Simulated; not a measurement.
A structure of Co, three planes-slab on hcp Os, six planes-slab (a run towards one local minimum of the spacing) (facing atoms over hollows or bridges; layers strained to one cell; started ferromagnetic) off equilibrium:

```yaml
crystal:
  lattice:
    - [2.71493, 0.00000, 0.00000]
    - [-1.35746, 2.35120, 0.00000]
    - [0.00000, 0.00000, 35.21000]
  atoms:
    - { symbol: Os, position: [0.33333, 0.66666, 0.25561] }
    - { symbol: Os, position: [0.66666, 0.33333, 0.31786] }
    - { symbol: Os, position: [0.33333, 0.66666, 0.38012] }
    - { symbol: Os, position: [0.66666, 0.33333, 0.44237] }
    - { symbol: Os, position: [0.33333, 0.66666, 0.50463] }
    - { symbol: Os, position: [0.66666, 0.33333, 0.56688] }
    - { symbol: Co, position: [0.33333, 0.66666, 0.63079], spin: 1.7 }
    - { symbol: Co, position: [0.66666, 0.33333, 0.68759], spin: 1.7 }
    - { symbol: Co, position: [0.33333, 0.66666, 0.74439], spin: 1.7 }
```

Calculation: PBE+D3(BJ) (plane waves to 420 eV, PAW). Scalar-relativistic, without spin–orbit coupling. Its k-point mesh 18×18×1, Fermi–Dirac width 0.05 eV. A dipole correction is on.

**Question.** What forces act on the atoms (eV/Å, in the order given)?

**Answer.** 
```tsv
atom	Fx	Fy	Fz
Os1	0.000	0.000	1.168
Os2	0.000	0.000	-0.708
Os3	0.000	0.000	-0.415
Os4	0.000	0.000	0.350
Os5	0.000	0.000	0.562
Os6	0.000	0.000	0.295
Co7	0.000	0.000	-0.525
Co8	0.000	0.000	0.287
Co9	0.000	0.000	-1.012
```
